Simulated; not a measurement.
Start from TiB$_{2}$ (space group P6/mmm, No. 191; relaxed with 0.1 eV smearing).

```yaml
crystal:
  lattice:
    - [3.03238, 0.00000, 0.00000]
    - [-1.51619, 2.62612, 0.00000]
    - [0.00000, 0.00000, 3.22383]
  atoms:
    - { symbol: Ti, position: [0.00000, 0.00000, 0.00000] }
    - { symbol: B, position: [0.66667, 0.33333, 0.50000] }
    - { symbol: B, position: [0.33333, 0.66667, 0.50000] }
```

Cartesian axes are those of the cell as printed.

Method: PBE (plane waves to 420 eV, PAW, scalar-relativistic without spin-orbit coupling).

For the base:

Pressure: 0.0 GPa
Shortest interatomic distance: 1.751 Å
Band gap: zero

One thing is altered: a pure shear with ε_xz = ε_zx = 0.0086; the atoms relax in the strained cell.

Task: Predict the new energy relative to the base, pressure, shortest interatomic distance and band gap.

Result: The energy rises by 2.0 meV/atom; the pressure (mean of the normal stresses, compression positive) hardly moves (0.0 GPa against 0.1 GPa); the shortest interatomic distance stays 1.751 Å; the band gap remains zero.

Stability against distortions was not tested. All final runs are without spin polarisation.

The program is an electronic-structure code.
